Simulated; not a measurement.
Base system: MoSi2 (space group I4/mmm, No. 139; a = 3.2168 Å, c = 7.8746 Å; relaxed with 0.1 eV smearing). Axes: x, y, z lie along a, b, c of the conventional cell.

Method: PBE (plane waves to 420 eV, PAW, scalar-relativistic without spin-orbit coupling).

The change: a pure shear with ε_xz = ε_zx = 0.0143; the atoms relax in the strained cell.

### Question
Predict the stress tensor and what it implies for the stiffness.

### Answer
Stress of the strained cell less that of the base (GPa, compression positive):
```
    0.2     0.0    -5.5
    0.0     0.2     0.0
   -5.5     0.0     0.2
```

Then −Δσ/γ with γ = 2ε = 0.0286 gives secant stiffness values (nonlinear terms included at this strain): C55 ≈ 193 GPa.

As a check, the harmonic strain energy −½ V₀ Δσ:ε is 6.7 meV/atom; the computed energy rise is 6.7 meV/atom.

No phonon test of stability was made. All final runs are without spin polarisation.

The program is an electronic-structure code.
